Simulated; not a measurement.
A structure of CuGa(Se,Te)2 alloy cell CuGaSeTe (chalcopyrite start) off equilibrium:

```xyz
16
Lattice="5.8809 0.0000 0.0024 0.0000 5.8809 0.0000 0.0048 0.0000 11.7030" Properties=species:S:1:pos:R:3 pbc="T T T"
Cu    -0.0059     0.1155     0.0003
Cu     2.8290     2.9426     5.8544
Cu     0.1151     2.9427     2.9240
Cu     2.9500     0.1155     8.7782
Ga     0.1412    -0.0013     5.8525
Ga     2.9457     2.8064     0.0028
Ga     2.8028    -0.0013     2.9260
Ga    -0.0016     2.8064     8.7757
Se     1.5300     1.4705     7.3153
Te     4.4912     4.4096     1.4648
Se     4.4149     1.4044    10.2420
Se     1.4720     4.3557     4.3892
Se     1.4140     1.4705     1.4632
Te     4.3337     4.4096     7.3161
Te     4.4125     1.5539     4.3905
Te     1.4744     4.4843    10.2408
```

Computed with PBE (plane waves to 420 eV, PAW). Spin–orbit coupling is left out. Its k-point mesh 4×4×2, Fermi–Dirac width 0.01 eV.

Question: What forces act on the atoms (eV/Å, in the order given), and what is the pressure?

Answer: 
| atom | Fx | Fy | Fz |
|---|---|---|---|
| Cu1 | -0.041 | 0.053 | 0.003 |
| Cu2 | -0.058 | 0.023 | -0.005 |
| Cu3 | 0.058 | 0.023 | 0.005 |
| Cu4 | 0.041 | 0.053 | -0.003 |
| Ga5 | -0.202 | -0.175 | 0.005 |
| Ga6 | 0.103 | 0.172 | -0.019 |
| Ga7 | 0.202 | -0.175 | -0.005 |
| Ga8 | -0.103 | 0.172 | 0.019 |
| Se9 | 0.004 | -0.007 | 0.000 |
| Te10 | -0.176 | 0.033 | 0.005 |
| Se11 | 0.000 | -0.052 | 0.000 |
| Se12 | 0.000 | 0.160 | 0.000 |
| Se13 | -0.004 | -0.007 | 0.000 |
| Te14 | 0.176 | 0.033 | -0.005 |
| Te15 | 0.000 | -0.052 | 0.000 |
| Te16 | 0.000 | -0.255 | 0.000 |

Pressure: 0.20 GPa.
